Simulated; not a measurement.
Band offsets of CdS less MgSe at a (001) junction, both in the zinc blende type (MgSe and CdS held in this type, which need not be the stable form) on the lattice of CdS, plain interfaces, from a 6/6 superlattice relaxed at PBE. Every level ran on that geometry; hybrids on coarser meshes.

Values marked by level come from PBE (plane waves to 420 eV, PAW); r2SCAN (plane waves to 500 eV, PAW); HSE06 (plane waves to 420 eV, PAW). Geometries and values that name no level are of the first. No spin–orbit coupling; PBE gaps are too small against experiment. Its k-point mesh 6×6×1, Fermi–Dirac width 0.01 eV. HSE06 ran on meshes of its own (5×5×3, 5×5×4, 4×4×1); its edges and gaps are taken over the mesh and over extra points off it, mostly where PBE has its edges.

```
level   valence offset (eV)  conduction offset (eV)  alignment
------  -------------------  ----------------------  ---------
PBE                   +0.27                       –          –
r2SCAN                +0.28                   -1.46     type I
HSE06                     ?                       ?          –
```

**Question.** Complete the blanks.

**Answer.** 
- HSE06, valence offset (eV): +0.23
- HSE06, conduction offset (eV): -1.24

Against the last row, PBE's valence offset differs by +0.04 eV (PBE less that row).
